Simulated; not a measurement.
Thickness series in WS2

Consider WS2 in the 2H-MoS2 type structure (space group P6_3/mmc, No. 194; a = 3.115 Å, c = 11.773 Å; layered, stacked along the Cartesian z axis).

Free-standing slabs (3 atom(s) a layer) normal to the stacking axis with 15 Å of vacuum; in-plane cell relaxed.

The values are results of Kohn–Sham DFT with the PBEsol-D3(BJ) functional, run with PAW and 420 eV plane waves, scalar-relativistic without spin-orbit coupling, not measurements.

Notes on the quantities. excess energy per area of both faces: slab less bulk energy over the cell's area: twice a surface energy; layer's space group: with vacuum.

```csv
case,excess energy per area of both faces,layer's space group,gap character,band gap
base,–,–,–,0.65 eV
1 layer,(withheld),P-6m2 (No. 187),(withheld),(withheld)
2 layers,0.93 J/m²,P-3m1 (No. 164),"indirect, Γ → K–Γ (50 % along)",1.19 eV
3 layers,0.94 J/m²,P-6m2 (No. 187),"indirect, Γ → K–Γ (50 % along)",0.93 eV
```

Q: What belongs in the blanks?

A: 
- 1 layer, excess energy per area of both faces: 0.89 J/m²
- 1 layer, gap character: indirect, K → K–Γ (50 % along)
- 1 layer, band gap: 1.99 eV

The excess energy carries the mismatch between the slab's and the bulk's meshes. Spin-orbit coupling, missing from the scalar runs, can matter with W. Whether these cells are dynamically stable was not tested. Labels are those of the standard path for the cell's own space group.
